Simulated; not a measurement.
(GaAs)7/(ZnSe)1 zinc blende (110) superlattice on InP

A (110) superlattice of 7 layers of GaAs and 1 of ZnSe (both in the zinc blende type), in-plane lattice that of InP; the cell holds Ga7As7Zn1Se1.

All values below come from PBE (plane waves to 420 eV, PAW). Spin–orbit coupling is left out; PBE gaps are too small against experiment. Its k-point mesh 7×5×2, Fermi–Dirac width 0.01 eV.

| Quantity | Result |
|---|---|
| period | 16.01 Å |
| in-plane lattice vector | 4.215 Å |
| strain of bulk GaAs held on this lattice, in plane and along the normal | +3.74 and +3.66 %, then -1.51 % |
| strain of bulk ZnSe held on this lattice, in plane and along the normal | +3.97 and +3.89 %, then -2.37 % |
| PBE gap of the superlattice over the mesh and listed points off it | at most 0.06 eV; the bands may meet between these points, so this doesn't show that the strained superlattice is a semiconductor in PBE |

```yaml
crystal:
  lattice:
    - [4.21475, 0.00000, 0.00000]
    - [0.00000, 5.95575, 0.00000]
    - [0.00000, 0.00000, 16.01195]
  atoms:
    - { symbol: Ga, position: [0.00000, 0.01310, 0.00452] }
    - { symbol: As, position: [0.50000, 0.25097, 0.99937] }
    - { symbol: Ga, position: [0.50000, 0.49773, 0.12524] }
    - { symbol: As, position: [0.00000, 0.74245, 0.12480] }
    - { symbol: Ga, position: [0.00000, 0.99996, 0.24994] }
    - { symbol: As, position: [0.50000, 0.24474, 0.25049] }
    - { symbol: Ga, position: [0.50000, 0.49969, 0.37514] }
    - { symbol: As, position: [0.00000, 0.74418, 0.37514] }
    - { symbol: Ga, position: [0.00000, 0.99996, 0.50035] }
    - { symbol: As, position: [0.50000, 0.24474, 0.49979] }
    - { symbol: Ga, position: [0.50000, 0.49773, 0.62504] }
    - { symbol: As, position: [0.00000, 0.74245, 0.62549] }
    - { symbol: Ga, position: [0.00000, 0.01310, 0.74577] }
    - { symbol: As, position: [0.50000, 0.25097, 0.75092] }
    - { symbol: Zn, position: [0.50000, 0.49901, 0.87514] }
    - { symbol: Se, position: [0.00000, 0.75921, 0.87514] }
```
